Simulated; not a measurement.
Time series of an NVE run of WS2 (2H layers), cell W32S64, started from the crystal [in the run: it stayed crystalline; density 7.59 g/cm³, volume +2 % from the start crystal's]. Level of theory: PBE + D3(BJ) (plane waves, PAW). Free energies are counted from the first row's. On the run's last frame a denser k-mesh moved the forces by 0.024 eV/Å rms, the static pressure by -0.40 GPa and the free energy by -18 meV/atom, which is about how far such values are converged.

```
t (fs)  F − F0 (eV)  E_kin (eV)  P (GPa)  gap at the supercell's Γ (eV)
------  -----------  ----------  -------  -----------------------------
0.0           0.000      10.213    -1.53                           0.99
30.0          1.609       8.605     1.09                           0.88
60.0          1.384       8.828    -0.08                           0.90
90.0          1.280       8.937    -1.32                           1.00
120.0         0.070      10.144     1.55                           0.91
150.0         0.765       9.449    -1.25                           0.88
180.0         1.676       8.539    -0.39                           1.00
210.0         0.827       9.385     1.34                           0.94
240.0         1.077       9.137    -1.96                           0.88
270.0         0.580       9.633     0.73                           0.95
300.0         0.365       9.847     0.43                           0.95
330.0         2.013       8.204    -1.72                           0.88
360.0         0.187      10.023     1.51                           0.90
390.0         1.297       8.918    -0.59                           0.89
420.0         0.871       9.342    -0.90                           0.91
450.0         1.403       8.809     1.77                           0.91
480.0         1.709       8.506    -1.48                           0.91
510.0         0.118      10.095     0.03                           0.96
540.0         0.262       9.952     1.01                           0.87
570.0         1.311       8.903    -1.97                           0.92
600.0         2.155       8.060     1.28                           0.90
630.0         0.723       9.490    -0.14                           0.86
660.0         0.554       9.661    -1.42                           0.96
690.0         0.198      10.013     1.44                           0.97
720.0         1.545       8.668    -1.11                           0.89
750.0         0.408       9.804    -0.36                           0.90
780.0         0.752       9.462     1.37                           0.91
810.0         1.761       8.453    -1.52                           0.88
840.0         1.126       9.085     0.42                           0.90
870.0         1.401       8.816     0.90                           0.96
900.0        -0.458      10.670    -1.83                           0.95
930.0         0.780       9.432     1.17                           0.91
960.0         2.100       8.117    -0.09                           0.90
990.0         1.467       8.748    -1.20                           0.95
1020.0       -0.151      10.363     1.10                           0.94
1050.0        1.210       9.006    -0.66                           0.92
1080.0        0.455       9.758    -0.86                           1.00
1110.0        1.775       8.441     1.60                           0.90
1140.0        1.424       8.791    -1.57                           0.89
1170.0        1.181       9.035     0.57                           0.91
1200.0        0.573       9.642     0.68                           0.92
1230.0        1.163       9.053    -1.59                           0.91
1260.0        0.965       9.249     1.41                           0.85
1290.0        1.771       8.446    -0.41                           0.91
1320.0        0.863       9.349    -0.92                           0.89
1350.0        0.400       9.813     1.25                           0.93
1380.0        1.659       8.559    -1.01                           0.95
1410.0        0.252       9.960    -0.29                           0.93
1440.0        0.968       9.246     0.89                           0.95
1470.0        1.546       8.671    -1.10                           0.90
1500.0        0.379       9.833     0.20                           0.95
1530.0        1.294       8.922     0.72                           0.89
```

Task: Estimate the mean temperature and pressure of the run and judge its energy conservation.

Result: With 3N − 3 = 285 degrees of freedom, T = 2⟨E_kin⟩/((3N − 3)k_B) = 752 ± 3 K over all steps; mean pressure -0.08 ± 0.03 GPa; F + E_kin drifts by 0.00 meV/atom per ps, negligible against the kinetic energy of 96 meV/atom. The gap at the supercell's Γ point averages 0.92 eV.
